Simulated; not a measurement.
Cell and atoms of molten Si$_{24}$O$_{12}$C$_{12}$N$_{20}$H$_{8}$: The frame is taken from the liquid, at a set temperature of 3100 K (mean kinetic temperature of the stretch 3497 K), run with the CHGNet potential and a short-range wall. O and N atoms were pushed apart under 1.9 Å during the dynamics, to hinder bonds among them. The volume is set by the preparation, not predicted. It is a model cell: composition and starting density were chosen by hand, and all elements were melted together. Levels lie close to the Fermi energy in this frame, and no moments were tried. The stretch lasted under a few ps.

```yaml
crystal:
  lattice:
    - [9.78677, 0.00000, 0.00000]
    - [0.00000, 9.78677, 0.00000]
    - [0.00000, 0.00000, 9.78677]
  atoms:
    - { symbol: Si, position: [0.63436, 0.55759, 0.63860] }
    - { symbol: Si, position: [0.56582, 0.25155, 0.89373] }
    - { symbol: Si, position: [0.38839, 0.59086, 0.73587] }
    - { symbol: Si, position: [0.13125, 0.69097, 0.90022] }
    - { symbol: Si, position: [0.74315, 0.07228, 0.97377] }
    - { symbol: Si, position: [0.67232, 0.86650, 0.80846] }
    - { symbol: Si, position: [0.60557, 0.93774, 0.26153] }
    - { symbol: Si, position: [0.27751, 0.31875, 0.86078] }
    - { symbol: Si, position: [0.13587, 0.02895, 0.94349] }
    - { symbol: Si, position: [0.94317, 0.98406, 0.78543] }
    - { symbol: Si, position: [0.83518, 0.51167, 0.34067] }
    - { symbol: Si, position: [0.07590, 0.60924, 0.52746] }
    - { symbol: Si, position: [0.35388, 0.70805, 0.33491] }
    - { symbol: Si, position: [0.22573, 0.17451, 0.38382] }
    - { symbol: Si, position: [0.45152, 0.05372, 0.82738] }
    - { symbol: Si, position: [0.32260, 0.63608, 0.00025] }
    - { symbol: Si, position: [0.29058, 0.41123, 0.37284] }
    - { symbol: Si, position: [0.60680, 0.85672, 0.52734] }
    - { symbol: Si, position: [0.08181, 0.20517, 0.67159] }
    - { symbol: Si, position: [0.05503, 0.42376, 0.14156] }
    - { symbol: Si, position: [0.82784, 0.23698, 0.72971] }
    - { symbol: Si, position: [0.03787, 0.03570, 0.20330] }
    - { symbol: Si, position: [0.93515, 0.59743, 0.73649] }
    - { symbol: Si, position: [0.70051, 0.28906, 0.48876] }
    - { symbol: O, position: [0.91377, 0.85420, 0.48016] }
    - { symbol: O, position: [0.90318, 0.98343, 0.27685] }
    - { symbol: O, position: [0.50133, 0.80639, 0.32882] }
    - { symbol: O, position: [0.16187, 0.19291, 0.54989] }
    - { symbol: O, position: [0.43489, 0.58250, 0.58812] }
    - { symbol: O, position: [0.25964, 0.28444, 0.25566] }
    - { symbol: O, position: [0.05024, 0.20219, 0.24242] }
    - { symbol: O, position: [0.55674, 0.06376, 0.95715] }
    - { symbol: O, position: [0.14039, 0.22632, 0.89674] }
    - { symbol: O, position: [0.70074, 0.93749, 0.41448] }
    - { symbol: O, position: [0.71997, 0.33877, 0.14336] }
    - { symbol: O, position: [0.16752, 0.98358, 0.10511] }
    - { symbol: C, position: [0.67459, 0.87326, 0.09810] }
    - { symbol: C, position: [0.98014, 0.40381, 0.69235] }
    - { symbol: C, position: [0.07791, 0.81822, 0.67124] }
    - { symbol: C, position: [0.79209, 0.32563, 0.23565] }
    - { symbol: C, position: [0.09753, 0.89110, 0.78315] }
    - { symbol: C, position: [0.40012, 0.45821, 0.00380] }
    - { symbol: C, position: [0.29356, 0.96786, 0.47552] }
    - { symbol: C, position: [0.54372, 0.20653, 0.49740] }
    - { symbol: C, position: [0.12607, 0.44334, 0.68461] }
    - { symbol: C, position: [0.99996, 0.78642, 0.56121] }
    - { symbol: C, position: [0.10939, 0.71208, 0.16849] }
    - { symbol: C, position: [0.67833, 0.60007, 0.40693] }
    - { symbol: N, position: [0.34996, 0.70642, 0.83830] }
    - { symbol: N, position: [0.40984, 0.97102, 0.52524] }
    - { symbol: N, position: [0.40213, 0.52981, 0.31987] }
    - { symbol: N, position: [0.95700, 0.06906, 0.95087] }
    - { symbol: N, position: [0.96620, 0.08723, 0.65116] }
    - { symbol: N, position: [0.99606, 0.46184, 0.31153] }
    - { symbol: N, position: [0.65944, 0.69711, 0.74014] }
    - { symbol: N, position: [0.72218, 0.47638, 0.46861] }
    - { symbol: N, position: [0.72315, 0.64085, 0.29275] }
    - { symbol: N, position: [0.23663, 0.71843, 0.15528] }
    - { symbol: N, position: [0.31537, 0.97753, 0.92883] }
    - { symbol: N, position: [0.26581, 0.46009, 0.74898] }
    - { symbol: N, position: [0.73949, 0.25078, 0.89405] }
    - { symbol: N, position: [0.22520, 0.70549, 0.45919] }
    - { symbol: N, position: [0.75470, 0.02487, 0.80736] }
    - { symbol: N, position: [0.52600, 0.37813, 0.99837] }
    - { symbol: N, position: [0.71389, 0.79997, 0.99621] }
    - { symbol: N, position: [0.01963, 0.63731, 0.13967] }
    - { symbol: N, position: [0.41563, 0.26874, 0.42750] }
    - { symbol: N, position: [0.39200, 0.20492, 0.82603] }
    - { symbol: H, position: [0.29744, 0.77314, 0.51916] }
    - { symbol: H, position: [0.31267, 0.85669, 0.88584] }
    - { symbol: H, position: [0.55062, 0.11860, 0.57004] }
    - { symbol: H, position: [0.38764, 0.00826, 0.98994] }
    - { symbol: H, position: [0.81954, 0.05022, 0.24225] }
    - { symbol: H, position: [0.91326, 0.65964, 0.16923] }
    - { symbol: H, position: [0.48495, 0.07034, 0.26531] }
    - { symbol: H, position: [0.48605, 0.50885, 0.37544] }
```

Computed with PBE, scalar-relativistic without spin-orbit coupling (plane waves to 420 eV, PAW). Sampling: the zone centre alone; Fermi-Dirac width 0.1 eV; no spin polarisation. One k-point is coarse where levels lie close to the Fermi energy, as here: forces can move by some tenths of an eV/Å on a denser mesh.

### Question
What static pressure (without the ions' kinetic part) does the frame have on this sampling and cutoff?

### Answer
3.40 GPa

### Question
Predict the force on each atom.

### Answer

```tsv
atom	Fx	Fy	Fz
Si1	-0.74	0.90	1.38
Si2	-0.62	1.90	0.78
Si3	-0.40	-3.62	0.14
Si4	-2.90	0.24	-2.81
Si5	2.42	1.59	2.55
Si6	-2.03	-2.75	-0.82
Si7	-1.50	0.56	1.57
Si8	-0.01	3.85	2.00
Si9	-0.27	0.55	-0.16
Si10	-3.38	2.09	2.77
Si11	4.49	-2.83	-2.45
Si12	2.77	-0.77	-0.55
Si13	-0.42	-2.10	-1.54
Si14	1.06	-1.07	0.93
Si15	-0.53	-6.79	-4.04
Si16	0.74	-2.60	1.47
Si17	1.30	-1.48	1.02
Si18	-0.57	0.00	0.10
Si19	-4.74	3.43	6.56
Si20	-0.12	-0.63	1.79
Si21	-0.24	0.67	-1.06
Si22	0.94	3.96	-0.49
Si23	0.65	-0.78	0.60
Si24	2.59	-0.20	1.04
O25	2.88	-3.09	2.83
O26	-2.06	0.41	-1.72
O27	-2.30	-0.99	-0.52
O28	6.16	-0.04	-8.91
O29	2.84	0.36	-2.94
O30	0.23	2.19	-0.59
O31	-1.04	-2.74	-0.19
O32	0.89	2.70	1.95
O33	0.50	-1.07	-1.04
O34	-2.17	0.79	-2.35
O35	-0.16	-0.69	-0.83
O36	-1.95	0.14	2.09
C37	1.79	-0.83	-2.14
C38	1.18	-1.60	0.95
C39	-0.92	-1.73	-2.21
C40	-0.65	0.53	1.64
C41	1.18	-0.77	3.42
C42	3.33	-4.26	-1.97
C43	3.44	1.28	0.87
C44	-5.50	3.25	-1.46
C45	-0.08	2.45	-1.15
C46	-2.74	2.86	-1.77
C47	3.68	3.97	2.58
C48	-4.37	2.68	2.91
N49	-1.09	4.59	3.33
N50	-3.30	-0.58	-1.28
N51	-0.04	3.20	-1.67
N52	0.76	-1.94	0.19
N53	-2.67	1.08	0.95
N54	0.59	0.52	0.42
N55	0.95	0.57	0.28
N56	0.37	-1.72	0.65
N57	1.37	0.10	-1.11
N58	4.91	0.64	1.88
N59	-1.17	-2.64	-4.73
N60	-3.84	-2.95	-0.01
N61	0.46	-0.20	-1.21
N62	3.21	1.87	-0.19
N63	1.73	-4.36	-3.27
N64	-5.15	5.20	0.94
N65	-2.03	2.11	1.38
N66	-7.72	-2.59	-1.91
N67	2.26	-3.31	2.92
N68	2.96	2.97	-1.21
H69	-2.77	-1.45	-0.15
H70	0.91	2.30	1.05
H71	-0.68	0.28	-0.63
H72	0.43	-0.40	3.94
H73	2.23	-1.42	0.64
H74	1.93	-0.15	-0.88
H75	2.05	-1.73	-0.53
H76	0.67	0.11	0.00
```
(forces in eV/Å)
